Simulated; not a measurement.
The reference is MgTe in the zinc blende structure (space group F-43m, No. 216; a = 6.439 Å). Axes: x, y, z lie along the cube axes.

Computed with PBEsol/PAW, no spin-orbit coupling.

Strains are applied to the cell and any free atomic positions relax.

One change was made to it. Results:

| quantity | base | after |
|---|---|---|
| shortest interatomic distance | 2.788 Å | 2.761 Å |
| energy relative to the base (free energy F) | 0 meV/atom | +4.2 meV/atom |
| gap character | direct at Γ | direct at Γ |

**Question.** Which change produced these results?
A. uniaxial strain ε_zz = −3.00 %
B. uniaxial strain ε_zz = −1.50 %
C. uniaxial strain ε_zz = +2.00 %
D. uniaxial strain ε_zz = −2.50 %

**Answer.** A, uniaxial strain ε_zz = −3.00 %. For comparison, the energy relative to the base in the other runs: uniaxial strain ε_zz = −2.50 % gives +2.9 meV/atom; uniaxial strain ε_zz = +2.00 % gives +1.9 meV/atom; uniaxial strain ε_zz = −1.50 % gives +1.0 meV/atom.

Spin-orbit coupling, missing from the scalar runs, can matter with Te. No phonon test of stability was made. k-point labels follow each cell's own Brillouin zone.
